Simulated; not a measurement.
End structure of CH3 on the 1x1 (100) surface of fcc Cu, one in a 2x2 cell, started at the site 'bridge Cu-Cu (span 2.6 Å)':

```xyz
20
Lattice="5.1336 0.0000 0.0000 0.0000 5.1336 0.0000 0.0000 0.0000 24.5000" Properties=species:S:1:pos:R:3 pbc="T T T"
Cu     1.2834     1.2834     9.5761
Cu     1.2834     3.8502     9.5761
Cu     3.8502     1.2834     9.5761
Cu     3.8502     3.8502     9.5761
Cu     0.0000     0.0000    11.3366
Cu     0.0000     2.5668    11.3366
Cu     2.5668     0.0000    11.3366
Cu     2.5668     2.5668    11.3366
Cu     1.2773     1.2834    13.1342
Cu     1.2406     3.8502    13.1877
Cu     3.8564     1.2834    13.1407
Cu     3.8931     3.8502    13.1930
Cu     0.0060     0.0440    15.0386
Cu     0.0060     2.5228    15.0386
Cu     2.5661    -0.0116    14.8571
Cu     2.5661     2.5784    14.8571
C      0.0780     1.2834    16.7785
H      1.0763     1.2834    17.2298
H     -0.4831     2.1549    17.1663
H     -0.4831     0.4119    17.1663
```

Slab: 20 atoms, 5.3 Å thick at the start under the adsorbate (thin: gaps and levels are the slab's own); k 6x6x1, smearing 0.1 eV, dipole-corrected; single point; on the structure that PBE left under its start's symmetry; spin-polarised, no spin-orbit, no U, no dispersion correction. The starting moment vanished. The program's check for a lower electronic state was not made. At the end it is bonded to 2 Cu. In PBE it is, or lies within 0.03 eV of, the lowest of the starts that converged; the order may differ at this level.

A negative adsorption energy means that the adsorbate is more stable on the surface than in its reference.

Give the work function of the top face at the level r2SCAN, at the PBE geometry and the start's symmetry run with an electronic-structure code.

4.00 eV

Give the adsorption energy against CH4(g) − ½ H2(g) at the same level at the level r2SCAN, at the PBE geometry and the start's symmetry.

0.83 eV

Estimate the change of the work function that r2SCAN, at the PBE geometry and the start's symmetry returns for this input.

-0.54 eV

What change of the step from the bottom to the top vacuum level, against the clean slab does r2SCAN, at the PBE geometry and the start's symmetry give?

-0.51 eV
